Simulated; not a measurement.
The parent structure is a 21-atom supercell of MoS2 in the 3R-MoS2 type structure (space group R3m, No. 160; a = 3.1156 Å, c = 17.3564 Å (hexagonal axes); layered, stacked along the Cartesian z axis) at its relaxed geometry.

Computed with plane-wave PAW DFT at the PBEsol-D3(BJ) level (unnamed code 420 eV), without spin-orbit coupling. Supercell gaps are read on a Γ-centred 4×4×4 mesh, which misses the exact band edges: the same crystal's primitive cell, sampled more finely, has a gap of 0.50 eV.

Base values:

| Property | Result |
|---|---|
| Gap of the supercell | 0.59 eV |

It is then changed as follows: a neutral W on a Mo site, atoms relaxed at fixed cell, starting from a slightly rattled geometry.

Question: What happens to the gap of the supercell and total moment of the cell?

Answer: The gap of the supercell grows by 0.02 eV, from 0.59 eV to 0.61 eV; the total moment of the cell is 0.0 μB.

The change in the gap is smaller than the error of the k-point mesh, so the gap is unchanged within what these runs resolve. The cell is small, so the values are those of an ordered compound at a high defect concentration; dilute-limit values will differ. Spin-orbit coupling, missing from the scalar runs, can matter with W. The small starting moment on W died away, as expected for an isovalent substitution in a non-magnetic semiconductor. The defect cell is spin-polarised and ends with 0.0 μB.
